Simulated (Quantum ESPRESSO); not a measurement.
System: rutile NiF2. Method: PBE in Quantum ESPRESSO (plane waves, norm-conserving pseudopotentials).

Numerical settings: plane-wave cutoff 1333 eV, 6×6×10 k mesh (along the axes of the cell as run), Fermi–Dirac smearing 0.05 eV, magnetic order afm, spin-polarised with opposed moments.

Cell (relaxed at this level):

Space group P4₂/mnm (No. 136); a = 4.7135 Å, b = 4.7135 Å, c = 3.0939 Å, α = 90.00°, β = 90.00°, γ = 90.00°

| atom | site | symmetry | x | y | z |
|---|---|---|---|---|---|
| Ni | 2a | m.mm | 0.0000 | 0.0000 | 0.0000 |
| F | 4f | m.2m | 0.3034 | 0.3034 | 0.0000 |

Problem. Give the computed band gap.

Solution. 
* **band gap**: 1.32 eV (on the SCF k mesh)

Note: eigenvalues not converged; the magnetic order was assumed, not searched for or taken from measurement.

The computed numbers hold no vibrational or temperature effects.

It cost around 50 core-minutes (rough) of CPU time.
